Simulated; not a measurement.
Given:

```
CELL_PARAMETERS angstrom
      3.19433     0.00000     0.00000
     -1.59717     2.76637     0.00000
      0.00000     0.00000     5.20450
ATOMIC_POSITIONS crystal
  Ga 0.66667 0.33333 0.00092
  Ga 0.33333 0.66667 0.50092
  N  0.66667 0.33333 0.62428
  N  0.33333 0.66667 0.12428
```

No spin polarisation.

Computed with PBEsol/PAW, scalar-relativistic without spin-orbit coupling, earlier PAW set. k-mesh 12×12×7 (Γ-centred); smearing 0.05 eV (Fermi–Dirac).

### Question
Predict the gap character.

### Answer
Direct at Γ.

### Question
What is the computed electron mass?

### Answer
0.15 mₑ along c, 0.17 mₑ across (at Γ).

### Question
What is the computed band gap?

### Answer
1.81 eV.

### Question
Estimate the width of the top valence band.

### Answer
2.78 eV.

Load acts through the strain it causes; cell and atoms are relaxed under it. Effective masses come from finite differences of ±0.01 Å⁻¹. Stability against distortions was not tested. The cell was made from GaN in the wurtzite structure (space group P6_3mc, No. 186) by this change: pressure −2 GPa.
